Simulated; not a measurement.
Start from GaAs in the zinc blende structure (space group F-43m, No. 216; a = 5.659 Å). Axes: x, y, z lie along the cube axes.

Structures relaxed with PBEsol, without spin-orbit coupling.

Base:

Simulated powder pattern, Cu Kα1, λ = 1.54056 Å (kinematic, ideal powder, no thermal factors, no anomalous dispersion; the 14 strongest lines at most, above 2 %, up to 2θ = 90°):

```json
[
 {"2θ (°)": "27.27", "I/Imax (%)": "100", "hkl": "(111)"},
 {"2θ (°)": "45.29", "I/Imax (%)": "74", "hkl": "(220)"},
 {"2θ (°)": "53.67", "I/Imax (%)": "45", "hkl": "(311)"},
 {"2θ (°)": "65.98", "I/Imax (%)": "12", "hkl": "(400)"},
 {"2θ (°)": "72.79", "I/Imax (%)": "17", "hkl": "(331)"},
 {"2θ (°)": "83.65", "I/Imax (%)": "24", "hkl": "(422)"}
]
```

Modification: tensile biaxial strain of 1.25 % in the plane normal to [111], as in epitaxy on a mismatched substrate; the out-of-plane cell vector and the atoms relax.

After the change:

Simulated powder pattern, Cu Kα1, λ = 1.54056 Å (kinematic, ideal powder, no thermal factors, no anomalous dispersion; the 14 strongest lines at most, above 2 %, up to 2θ = 90°):

| 2θ (°) | d (Å) | I/Imax (%) | hkl |
|---|---|---|---|
| 26.99 | 3.301 | 100 | (111) |
| 27.43 | 3.249 | 33 | (1 -1 1) |
| 44.70 | 2.026 | 51 | (220) |
| 45.27 | 2.002 | 49 | (202) |
| 52.99 | 1.727 | 15 | (131) |
| 53.24 | 1.719 | 31 | (311) |
| 53.74 | 1.704 | 14 | (3 -1 1) |
| 65.51 | 1.424 | 16 | (400) |
| 71.77 | 1.314 | 12 | (331) |
| 82.39 | 1.170 | 8.1 | (242) |
| 82.79 | 1.165 | 16 | (422) |
| 84.01 | 1.151 | 7.7 | (4 -2 2) |
| 88.85 | 1.100 | 7.1 | (333) |
| 89.25 | 1.097 | 6.5 | (511) |

The indices refer to the base's conventional cell; one index is shown for lines that coincide. The space group is now R3m (No. 160).

No phonon test of stability was made.
